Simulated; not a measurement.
Start from HfC in the rock salt structure (space group Fm-3m, No. 225; a = 4.651 Å; relaxed with 0.1 eV smearing). Axes: x, y, z lie along the cube axes.

Structures relaxed with the program, PBE, PAW, cutoff 420 eV, no spin-orbit coupling.

Base:

Simulated powder pattern, Co Kα, λ = 1.79026 Å (kinematic, ideal powder, no thermal factors, no anomalous dispersion; the 10 strongest lines at most, above 2 %, up to 2θ = 90°):

| 2θ (°) | I/Imax (%) | hkl |
|---|---|---|
| 38.94 | 100 | (111) |
| 45.27 | 63 | (200) |
| 65.96 | 43 | (220) |
| 79.33 | 45 | (311) |
| 83.62 | 16 | (222) |

After one change:

Simulated powder pattern, Co Kα, λ = 1.79026 Å (kinematic, ideal powder, no thermal factors, no anomalous dispersion; the 14 strongest lines at most, above 2 %, up to 2θ = 90°):

```json
[
 {"2θ (°)": "38.90", "I/Imax (%)": "100"},
 {"2θ (°)": "45.06", "I/Imax (%)": "21"},
 {"2θ (°)": "45.31", "I/Imax (%)": "42"},
 {"2θ (°)": "65.82", "I/Imax (%)": "29"},
 {"2θ (°)": "66.01", "I/Imax (%)": "14"},
 {"2θ (°)": "79.00", "I/Imax (%)": "15"},
 {"2θ (°)": "79.35", "I/Imax (%)": "30"},
 {"2θ (°)": "83.52", "I/Imax (%)": "16"}
]
```

Question: Which change produced these results?
(A) 0.5 GPa uniaxial tension along z
(B) 2 GPa uniaxial tension along z
(C) uniaxial strain ε_yy = −1.02 %
(D) tensor shear ε_yz = −1.37 %

Answer: B, 2 GPa uniaxial tension along z. Its volume per atom is 12.62 Å³ against 12.58 Å³, and its space group is I4/mmm (No. 139).

Relaxations keep the symmetry that start and load share; stability was not tested.
